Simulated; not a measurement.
Start of a relaxation of an armchair WS2 nanoribbon, N = 12, bare edges:

```
CELL_PARAMETERS angstrom
     28.50000     0.00000     0.00000
      0.00000    14.50000     0.00000
      0.00000     0.00000     5.50792
ATOMIC_POSITIONS crystal
  S  0.19316 0.39264 0.66667
  W  0.19316 0.50000 0.33333
  S  0.19316 0.60736 0.66667
  S  0.24895 0.39264 0.16667
  W  0.24895 0.50000 0.83333
  S  0.24895 0.60736 0.16667
  S  0.30474 0.39264 0.66667
  W  0.30474 0.50000 0.33333
  S  0.30474 0.60736 0.66667
  S  0.36053 0.39264 0.16667
  W  0.36053 0.50000 0.83333
  S  0.36053 0.60736 0.16667
  S  0.41632 0.39264 0.66667
  W  0.41632 0.50000 0.33333
  S  0.41632 0.60736 0.66667
  S  0.47211 0.39264 0.16667
  W  0.47211 0.50000 0.83333
  S  0.47211 0.60736 0.16667
  S  0.52789 0.39264 0.66667
  W  0.52789 0.50000 0.33333
  S  0.52789 0.60736 0.66667
  S  0.58368 0.39264 0.16667
  W  0.58368 0.50000 0.83333
  S  0.58368 0.60736 0.16667
  S  0.63947 0.39264 0.66667
  W  0.63947 0.50000 0.33333
  S  0.63947 0.60736 0.66667
  S  0.69526 0.39264 0.16667
  W  0.69526 0.50000 0.83333
  S  0.69526 0.60736 0.16667
  S  0.75105 0.39264 0.66667
  W  0.75105 0.50000 0.33333
  S  0.75105 0.60736 0.66667
  S  0.80684 0.39264 0.16667
  W  0.80684 0.50000 0.83333
  S  0.80684 0.60736 0.16667
```

The numbers are results of PBE (plane waves to 420 eV, PAW), not measurements. Mesh 1×1×6. No spin polarisation, so a magnetic state wasn't tested. It repeats along c; a and b span vacuum. An idealised model, cut from the flat sheet. Values not marked SOC lack spin–orbit coupling. Fermi–Dirac width 0.02 eV. Atoms and the period are free.

Problem. What does it relax into, and how much energy is released?

Solution. The free energy falls by 1.272 eV a period.

```
CELL_PARAMETERS angstrom
     28.50000     0.00000     0.00000
      0.00000    14.50000     0.00000
      0.00000     0.00000     5.49375
ATOMIC_POSITIONS crystal
  S  0.18882 0.39041 0.65610
  W  0.20174 0.50000 0.36496
  S  0.18882 0.60959 0.65610
  S  0.24918 0.38717 0.15757
  W  0.24464 0.50000 0.84425
  S  0.24918 0.61283 0.15757
  S  0.30270 0.39427 0.66730
  W  0.30388 0.50000 0.32534
  S  0.30270 0.60573 0.66730
  S  0.36038 0.39131 0.16694
  W  0.36017 0.50000 0.83418
  S  0.36038 0.60869 0.16694
  S  0.41579 0.39126 0.66717
  W  0.41612 0.50000 0.33403
  S  0.41579 0.60874 0.66717
  S  0.47215 0.39160 0.16706
  W  0.47181 0.50000 0.83299
  S  0.47215 0.60840 0.16706
  S  0.52785 0.39160 0.66706
  W  0.52819 0.50000 0.33299
  S  0.52785 0.60840 0.66706
  S  0.58421 0.39126 0.16717
  W  0.58388 0.50000 0.83403
  S  0.58421 0.60874 0.16717
  S  0.63962 0.39131 0.66694
  W  0.63983 0.50000 0.33418
  S  0.63962 0.60869 0.66694
  S  0.69730 0.39427 0.16730
  W  0.69612 0.50000 0.82534
  S  0.69730 0.60573 0.16730
  S  0.75082 0.38717 0.65757
  W  0.75536 0.50000 0.34425
  S  0.75082 0.61283 0.65757
  S  0.81118 0.39041 0.15610
  W  0.79826 0.50000 0.86496
  S  0.81118 0.60959 0.15610
```
